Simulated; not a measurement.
The reference is BP in the zinc blende structure (space group F-43m, No. 216; a = 4.548 Å). Axes: x, y, z lie along the cube axes.

All numbers come from PBE, without spin-orbit coupling, earlier PAW set.

A first run, uniaxial strain ε_zz = −0.58 %, gives secant values C11 ≈ 340 GPa and C12 ≈ 75 GPa from its stress. A second run applies isotropic strain +0.93 %.

Q: What does linear elasticity predict for the bulk modulus −ΔP/(ΔV/V₀) in the second run, and what does the run give?

A: Linear elasticity: (C11 + 2 C12)/3 = 160 GPa. The run gives 150 GPa; any difference comes from nonlinear terms at these strains and numerical noise.

Whether these cells are dynamically stable was not tested.
